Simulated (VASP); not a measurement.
BN: stress against strain

BN (zinc blende, F-43m, 5.869 Å³/atom and stress up to 0.28 GPa in the relaxed cell, cube axes along x, y and z) under an equal strain ε along x and y, with z held. PBEsol in VASP (plane waves, PAW), 600 eV, 14×14×14 Γ-centred mesh, Gaussian smearing 0.05 eV; ions are relaxed, or left where forces stay under 0.02 eV/Å, within the symmetry of each cell. Stress is positive for a compressed cell.

Here s stands for strain and y for stress xx.

| strain (%) | stress xx (GPa) |
|---|---|
| -1.50 | 15.30 |
| -1.00 | 9.89 |
| -0.50 | 4.70 |
| 0.00 | -0.28 |
| 0.50 | -5.07 |
| 1.00 | -9.66 |
| 1.50 | -14.07 |
| 3.00 | ? |

The 7 complete rows are fitted with a straight line, y against s. Means: s 0, y 0.116. About the means, the sum of products is -68.490 and the sum of squares of s is 7.0000; the slope is their ratio. Least squares gives y = 0.116 - 9.7843·s. Residuals (row less fit): 0.508, -0.010, -0.308, -0.396, -0.294, 0.008, 0.490; standard error 0.409 (degrees of freedom: 5). The slope gives the elastic constants C11 + C12 = 978 ± 15 GPa (± standard error of the fit, which holds the terms cut off).

Estimate the missing y (s = 3.00); what did the run itself give?

y = 0.116 - 9.7843 × 3.0 = -29.237 GPa. The calculation gives -26.26 GPa, 2.977 GPa above the prediction (7.2 % of the range of y in the table). The row lies outside the fitted rows, so this is an extrapolation. From the scatter of the fitted rows alone, a prediction at this place has a standard error of 0.637 GPa, so the miss is 4.7 times that.

A polynomial of degree 2 through the 12 other runs of the series gives -26.10 there, so most of the miss is curvature that the fit leaves out. Rows are the converged runs of the series near zero and its far end, less any whose ions stayed unrelaxed beside relaxed ones; series whose fitted rows scatter by over a few per cent of the range, as at a crossing or softening among them, aren't shown in this form. Most that stay on the fit to the last digits aren't either.
